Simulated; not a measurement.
This input is the reference run, AgBr in the rock salt structure (space group Fm-3m, No. 225), computed with PBE (PAW, scalar-relativistic without spin-orbit coupling):

Input:
```yaml
crystal:
  lattice:
    - [0, 2.9204294678, 2.9204294678]
    - [2.9204294678, 0, 2.9204294678]
    - [2.9204294678, 2.9204294678, 0]
  atoms:
    - { symbol: Br, position: [0, 0, 0] }
    - { symbol: Ag, position: [0.5, 0.5, 0.5] }
basis: { ecutwfc: 420, ecutrho_ratio: 4, xc_grid: 2, fft_grid_basis: typed }
kpoints: { mp_grid: { grid: [10, 10, 10] } }
hamiltonian:
  xc: pbe
  dispersion: none
  pseudopotentials: { kind: paw }
scf: { occupations: { method: fermi_dirac, width: 0.05 }, convergence: { dr2_threshold: 0.0000000002 } }
output: { forces: true, stress: true }
checkpoint: { write: state.ck, write_every: 1000 }
```

**Question.** Write the input for this change: a free-standing slab of 1 layer (2 atoms, 2 a layer) is cut normal to the z axis, with 15 Å of vacuum and the in-plane cell held at bulk; forces were under the threshold from the start, so the atoms kept their bulk positions.

**Answer.** 
Input:
```yaml
crystal:
  lattice:
    - [4.1301109613, 0, 0]
    - [0, 4.1301109613, 0]
    - [0, 0, 15]
  atoms:
    - { symbol: Br, position: [0.25, -0.25, 0.5] }
    - { symbol: Ag, position: [0.75, 0.25, 0.5] }
basis: { ecutwfc: 420, ecutrho_ratio: 4, xc_grid: 2, fft_grid_basis: typed }
kpoints: { mp_grid: { grid: [8, 8, 1] } }
hamiltonian:
  xc: pbe
  dispersion: none
  pseudopotentials: { kind: paw }
scf: { occupations: { method: fermi_dirac, width: 0.05 }, convergence: { dr2_threshold: 0.0000000002 } }
relax: { f_tol: 0.01, max_steps: 50 }
output: { forces: true, stress: true }
checkpoint: { write: state.ck, write_every: 1000 }
```
This is the input that was run; other choices of cell and start would serve too.

Whether these cells are dynamically stable was not tested.
